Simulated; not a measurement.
```
CELL_PARAMETERS angstrom
      3.11912     0.00000     0.00000
     -1.55956     2.70124     0.00000
      0.00000     0.00000    25.31293
ATOMIC_POSITIONS crystal
  Al 0.00000 0.00000 0.99943
  N  0.00000 0.00000 0.07462
  Al 0.66667 0.33333 0.09896
  N  0.66667 0.33333 0.17457
  Al 0.33333 0.66667 0.19931
  N  0.33333 0.66667 0.27492
  Al 0.00000 0.00000 0.29964
  N  0.00000 0.00000 0.37524
  Al 0.66667 0.33333 0.39996
  N  0.66667 0.33333 0.47557
  Al 0.33333 0.66667 0.50029
  N  0.33333 0.66667 0.57588
  Al 0.00000 0.00000 0.60060
  N  0.00000 0.00000 0.67576
  Al 0.33333 0.66667 0.70009
  N  0.33333 0.66667 0.77528
  Al 0.00000 0.00000 0.79961
  N  0.00000 0.00000 0.87521
  Al 0.66667 0.33333 0.89995
  N  0.66667 0.33333 0.97511
```

Computed with PBE (plane waves to 420 eV, PAW). Scalar-relativistic, without spin–orbit coupling; PBE gaps are too small against experiment. Its k-point mesh 9×9×2, Fermi–Dirac width 0.01 eV.

**Question.** Which polytype is this, and how does it compare with the cubic form?

**Answer.** AlN 10H (hccccchhch), stacking ACBACBABAC, hexagonality 40 %, space group P3m1 (a stacking that need not occur in nature); -7.9 meV/atom against 3C, layer spacing over a = 0.8115 (ideal 0.8165).
